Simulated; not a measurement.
Subject: the formation energy of V_Os in Os (hcp, P6₃/mmc). Reaction: 35 Os (hcp) → cell A.

Cell A: a supercell of 36 sites of Os (hcp, P6₃/mmc) with one empty Os site amid 12 Os; spin state with PBE: run without spin, k-point mesh 5×5×4.
```xyz
35
Lattice="8.2638 0.0000 0.0000 -4.1319 7.1567 0.0000 0.0000 0.0000 8.6939" Properties=species:S:1:pos:R:3 pbc="T T T"
Os     0.0000     1.5627     2.1688
Os     0.0000     0.0000     4.3469
Os     0.0000     1.5627     6.5251
Os    -1.3845     2.3996     0.0000
Os    -1.3744     3.9776     2.1765
Os    -1.3656     2.3826     4.3469
Os    -1.3744     3.9776     6.5174
Os    -2.7461     4.7578     0.0000
Os    -2.7785     6.3753     2.1688
Os    -2.7513     4.7827     4.3469
Os    -2.7785     6.3753     6.5251
Os     2.7704    -0.0008     0.0000
Os     2.7447     1.5847     2.1774
Os     2.7462    -0.0086     4.3469
Os     2.7447     1.5847     6.5164
Os     1.3845     2.3996     0.0000
Os     1.3744     3.9776     2.1765
Os     1.3656     2.3826     4.3469
Os     1.3744     3.9776     6.5174
Os     0.0000     4.7711     0.0000
Os     0.0000     6.3581     2.1765
Os     0.0000     4.7711     4.3469
Os     0.0000     6.3581     6.5174
Os     5.4934    -0.0008     0.0000
Os     5.5191     1.5847     2.1774
Os     5.5176    -0.0086     4.3469
Os     5.5191     1.5847     6.5164
Os     4.1319     2.3856     0.0000
Os     4.1319     3.9874     2.1774
Os     4.1319     2.3856     4.3469
Os     4.1319     3.9874     6.5164
Os     2.7461     4.7578     0.0000
Os     2.7785     6.3753     2.1688
Os     2.7513     4.7827     4.3469
Os     2.7785     6.3753     6.5251
```

Reference: Os (hcp, P6₃/mmc), 36 atoms in the cell, the relaxed perfect crystal repeated, atoms not moved again; spin state with PBE: run without spin, k-point mesh 5×5×4 on the run's own vectors.

All numbers come from an electronic-structure code, plane waves with PAW, the program's default PAW set, cutoff 420 eV, 500 eV for r2SCAN. The structures are at rest with PBE, within the held lattices; other levels are single points on them. Neutral cells; Fermi-Dirac smearing of at most 0.10 eV in the solids, energies taken to zero width. The lattices are those relaxed with PBE, so at other levels the solids can be strained, which adds to the spread. Larger cells are relaxed from a start prepared with the learned potential CHGNet, on a coarser mesh till forces fall under 0.03 eV/Å, which some starts already meet. A dispersion term (D3(BJ), or D4 for r2SCAN) was computed beside these levels and is taken off wherever the name lacks it. The PAW files were made for PBE and serve at the other functionals too. Space groups of crystals are read within 0.01 Å. Nuclei at rest; no vibrational terms. No structure search was made; lower ones may exist. Spin-orbit coupling is left out. No correction for cell size. Mesh and cell size may move defect energies by 0.1 eV or more. Cell A has symmetry P-6m2 within 0.02 Å and got no random move, so less symmetric positions, which may lie lower, weren't tried.

Q: What value does r2SCAN give?

A: 3.36 eV, for 35 Os (hcp) → cell A.

Q: What do the other levels give, and how wide is the spread?

A: 
```json
[
 {"Functional": "PBE", "value (eV)": "3.09", "less r2SCAN": "-0.27"}
]
```

The levels shown span 0.27 eV, from PBE (3.09) to r2SCAN (3.36).
